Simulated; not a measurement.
Take WSe2 in the 2H-MoS2 type structure (space group P6_3/mmc, No. 194; a = 3.300 Å, c = 13.151 Å; layered, stacked along the Cartesian z axis) as the base. Axes: x lies along a and z along c of the hexagonal cell.

Method: r2SCAN+rVV10/PAW, no spin-orbit coupling.

Before the change:

| Item | Result |
|---|---|
| Hole mass | 0.96 mₑ along c, 0.77 mₑ across (at Γ) |
| Band gap | 1.12 eV |
| Smallest direct gap | 1.61 eV |
| Gap character | indirect, Γ → k = (0.182, 0.182, 0) in the run's primitive reciprocal basis |

It is then changed as follows: tensile biaxial strain of 2.88 % in the plane normal to [001], as in epitaxy on a mismatched substrate; the out-of-plane cell vector and the atoms relax.

### Question
Predict the new in-plane stress, hole mass, band gap, smallest direct gap and gap character.

### Answer
The mean in-plane stress (compression positive) is -6.3 GPa; the hole mass changes from 0.96 mₑ along c, 0.77 mₑ across (at Γ) to 1.4 mₑ out of plane, 0.58 mₑ in plane (at Γ); the band gap shrinks by 0.32 eV, from 1.12 eV to 0.80 eV; the smallest direct gap drops by 0.326 eV (1.61 eV → 1.29 eV); the gap character goes from indirect, Γ → k = (0.182, 0.182, 0) in the run's primitive reciprocal basis to indirect, Γ → K.

With W present, leaving out spin-orbit coupling can change the band edges. Masses are band curvatures over ±0.01 Å⁻¹ around the edge. Whether these cells are dynamically stable was not tested.
